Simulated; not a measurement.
Surface: Si(100) 2x1 dimer surface, one row of 4 dimers, 5 layers, bottom layer H-capped and fixed, every top atom capped by H; cell 7.7 x 15.3 Å; two neighbouring H replaced by OH; about 5 Å thick over the host's atoms, 24 atoms held; the lower dihydride is canted and the layers over it are shifted sideways by a few tenths of an Å, alike in all states. Level of theory: PBE-D3(BJ) (plane waves to 420 eV, PAW). k mesh 2 x 1 x 1. Some slab states were started with spin and the others were run without it. A thicker slab, a larger cell or a denser mesh can move such energies by a tenth of an eV or more. No zero-point or entropy terms are included. Each state was relaxed from one prepared geometry.

One Si2Cl6 a cell is brought to Si(100)-2x1:H with two OH. Relaxed result near the molecule:

| atom | x (Å) | y (Å) | z (Å) |
|---|---|---|---|
| H(60) | 1.126 | 12.141 | 9.003 |
| H(63) | 4.545 | 7.742 | 9.778 |
| Si(a0) | 3.868 | 9.418 | 12.374 |
| Si(a1) | 3.160 | 9.784 | 14.571 |
| Cl(a2) | 1.190 | 9.246 | 14.731 |
| Cl(a3) | 4.296 | 8.657 | 15.851 |
| Cl(a4) | 3.371 | 11.768 | 15.030 |
| Cl(a5) | 2.760 | 10.583 | 11.123 |
| Cl(a6) | 3.566 | 7.420 | 11.949 |
| Cl(a7) | 5.859 | 9.852 | 12.187 |

What is the adsorption energy against the free Si2Cl6 and the slab before, and how much of it is dispersion?

-0.39 eV (negative: bound); the D3 term gives -0.40 eV of it. Its closest contacts to the rest of the cell: Cl(a6)...H(63) 2.40 Å, Cl(a5)...H(60) 3.10 Å, Si(a0)...H(63) 3.16 Å.
